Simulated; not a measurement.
Electronic density of states of amorphous Si$_{30}$N$_{40}$Cu, density 3.17 g/cm³, on a 2×2×2 Γ-centred mesh with a Gaussian width of 0.1 eV; energies count from the Fermi level, whose place inside the gap is arbitrary. Cell and mesh are small, so fine structure isn't converged. These are PBE, scalar-relativistic without spin-orbit coupling (plane waves to 420 eV, PAW) values and carry that method's errors. Sampling: a 2×2×2 Γ-centred mesh; Fermi-Dirac width 0.02 eV; collinear spin, started from a total moment of 1 μB (at the end a net moment of 1.0 μB). In the spin-polarised cell the level spacing at the Fermi energy can part levels of unlike spin. At PBE the levels at the empty edge of the gap are localised (band-tail or defect states), and the nearest spread-out levels lie 2.5 eV apart at the zone centre.

Preparation: random packing, a CHGNet melt and quench, and a DFT relaxation. N atoms were pushed apart under 1.9 Å during the dynamics, to hinder bonds among them. The hot cell started wider than the set density and was brought back towards it in steps. It is the lowest in DFT energy of 2 quenches. It is a model cell: composition and starting density were chosen by hand, and all elements were melted together. No dispersion term was used. Its density started from a set value of 3.04 and ended at 3.17 g/cm³. Cooling (nominally 450 K/ps over its main leg) ran many orders faster than in experiment, which tends to leave more defects and strain. One small periodic cell is one sample of the glass; other quenches scatter about these values. Volume and shape were free in the relaxation. On a 2×2×2 Γ-centred mesh force components of up to 0.15 eV/Å stay, since the relaxation ran on the zone centre alone.

(E - EF (eV), states/(eV atom)): (-12.00, 0.00); (-11.90, 0.00); (-11.80, 0.00); (-11.70, 0.00); (-11.60, 0.00); (-11.50, 0.00); (-11.40, 0.00); (-11.30, 0.00); (-11.20, 0.00); (-11.10, 0.00); (-11.00, 0.00); (-10.90, 0.00); (-10.80, 0.00); (-10.70, 0.00); (-10.60, 0.02); (-10.50, 0.09); (-10.40, 0.15); (-10.30, 0.19); (-10.20, 0.19); (-10.10, 0.27); (-10.00, 0.32); (-9.90, 0.29); (-9.80, 0.31); (-9.70, 0.31); (-9.60, 0.29); (-9.50, 0.26); (-9.40, 0.22); (-9.30, 0.19); (-9.20, 0.23); (-9.10, 0.27); (-9.00, 0.29); (-8.90, 0.27); (-8.80, 0.25); (-8.70, 0.22); (-8.60, 0.24); (-8.50, 0.26); (-8.40, 0.22); (-8.30, 0.23); (-8.20, 0.20); (-8.10, 0.20); (-8.00, 0.20); (-7.90, 0.25); (-7.80, 0.30); (-7.70, 0.31); (-7.60, 0.32); (-7.50, 0.34); (-7.40, 0.33); (-7.30, 0.31); (-7.20, 0.33); (-7.10, 0.41); (-7.00, 0.41); (-6.90, 0.36); (-6.80, 0.33); (-6.70, 0.37); (-6.60, 0.45); (-6.50, 0.42); (-6.40, 0.38); (-6.30, 0.40); (-6.20, 0.42); (-6.10, 0.38); (-6.00, 0.37); (-5.90, 0.43); (-5.80, 0.43); (-5.70, 0.43); (-5.60, 0.46); (-5.50, 0.52); (-5.40, 0.52); (-5.30, 0.49); (-5.20, 0.50); (-5.10, 0.51); (-5.00, 0.52); (-4.90, 0.48); (-4.80, 0.46); (-4.70, 0.48); (-4.60, 0.49); (-4.50, 0.48); (-4.40, 0.46); (-4.30, 0.45); (-4.20, 0.42); (-4.10, 0.38); (-4.00, 0.36); (-3.90, 0.36); (-3.80, 0.41); (-3.70, 0.40); (-3.60, 0.35); (-3.50, 0.37); (-3.40, 0.44); (-3.30, 0.46); (-3.20, 0.43); (-3.10, 0.40); (-3.00, 0.39); (-2.90, 0.39); (-2.80, 0.39); (-2.70, 0.44); (-2.60, 0.50); (-2.50, 0.53); (-2.40, 0.52); (-2.30, 0.54); (-2.20, 0.55); (-2.10, 0.49); (-2.00, 0.43); (-1.90, 0.39); (-1.80, 0.44); (-1.70, 0.47); (-1.60, 0.37); (-1.50, 0.30); (-1.40, 0.33); (-1.30, 0.31); (-1.20, 0.28); (-1.10, 0.27); (-1.00, 0.23); (-0.90, 0.12); (-0.80, 0.11); (-0.70, 0.13); (-0.60, 0.04); (-0.50, 0.00); (-0.40, 0.01); (-0.30, 0.06); (-0.20, 0.06); (-0.10, 0.01); (0.00, 0.00); (0.10, 0.01); (0.20, 0.05); (0.30, 0.07); (0.40, 0.02); (0.50, 0.00); (0.60, 0.00); (0.70, 0.00); (0.80, 0.00); (0.90, 0.00); (1.00, 0.00); (1.10, 0.00); (1.20, 0.01); (1.30, 0.06); (1.40, 0.13); (1.50, 0.08); (1.60, 0.01); (1.70, 0.00); (1.80, 0.00); (1.90, 0.00); (2.00, 0.00); (2.10, 0.01); (2.20, 0.05); (2.30, 0.12); (2.40, 0.13); (2.50, 0.09); (2.60, 0.12); (2.70, 0.15); (2.80, 0.15); (2.90, 0.16); (3.00, 0.19); (3.10, 0.19); (3.20, 0.22); (3.30, 0.25); (3.40, 0.31); (3.50, 0.32); (3.60, 0.30); (3.70, 0.33); (3.80, 0.28); (3.90, 0.31); (4.00, 0.32); (4.10, 0.32); (4.20, 0.29); (4.30, 0.29); (4.40, 0.33); (4.50, 0.35); (4.60, 0.41); (4.70, 0.45); (4.80, 0.41); (4.90, 0.37)

The level spacing at the Fermi energy on this mesh is 0.43 eV; the broadening fills part of it in the curve.
